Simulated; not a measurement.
# 2 layers of TiO2-1T, twisted by 21.8° from the antiparallel setting

The numbers are results of PBE+D3(BJ) (plane waves to 420 eV, PAW), not measurements. No spin–orbit coupling; the runs are not spin-polarised; PBE gaps are too small against experiment. Its k-point mesh 4×4×1, Fermi–Dirac width 0.01 eV. A dipole correction is on.

| Item | Result |
|---|---|
| gap between facing atomic planes | 2.56 Å |
| step of the vacuum level across the stack (top less bottom) | 0.00 eV |
| interaction energy of the frozen layers | -23.2 meV/Å² |
| interaction energy without the D3 term at this geometry | +4.1 meV/Å² |
| PBE gap over the mesh and listed points off it | 2.77 eV |
| valence and conduction edges under the vacuum level of the lower face | 8.19 and 5.42 eV |

```
CELL_PARAMETERS angstrom
      7.87640     0.00000     0.00000
     -3.93820     6.82116     0.00000
      0.00000     0.00000    25.87600
ATOMIC_POSITIONS crystal
  O  0.23892 0.04662 0.37157
  O  0.38162 0.47984 0.37352
  O  0.52016 0.90179 0.37352
  O  0.66667 0.33333 0.36982
  O  0.80770 0.76108 0.37157
  O  0.95338 0.19230 0.37157
  O  0.09821 0.61838 0.37352
  Ti 0.00000 0.00000 0.40453
  Ti 0.13692 0.42484 0.41664
  Ti 0.28791 0.86308 0.41664
  Ti 0.42748 0.29400 0.40458
  Ti 0.57516 0.71209 0.41664
  Ti 0.70600 0.13348 0.40458
  Ti 0.86652 0.57252 0.40458
  O  0.18995 0.23596 0.44631
  O  0.33333 0.66667 0.45055
  O  0.47908 0.09795 0.44681
  O  0.61887 0.52092 0.44681
  O  0.76404 0.95399 0.44631
  O  0.90205 0.38113 0.44681
  O  0.04601 0.81005 0.44631
  O  0.95399 0.76404 0.55371
  O  0.81005 0.04601 0.55371
  O  0.09795 0.47908 0.55321
  O  0.38113 0.90205 0.55321
  O  0.23596 0.18995 0.55371
  O  0.52092 0.61887 0.55321
  O  0.66667 0.33333 0.54946
  Ti 0.13348 0.70600 0.59543
  Ti 0.00000 0.00000 0.59548
  Ti 0.29400 0.42748 0.59543
  Ti 0.57252 0.86652 0.59543
  Ti 0.42484 0.13692 0.58338
  Ti 0.71209 0.57516 0.58338
  Ti 0.86308 0.28791 0.58338
  O  0.90179 0.52016 0.62649
  O  0.76108 0.80770 0.62844
  O  0.04662 0.23892 0.62844
  O  0.33333 0.66667 0.63020
  O  0.19230 0.95338 0.62844
  O  0.47984 0.38162 0.62649
  O  0.61838 0.09821 0.62649
```
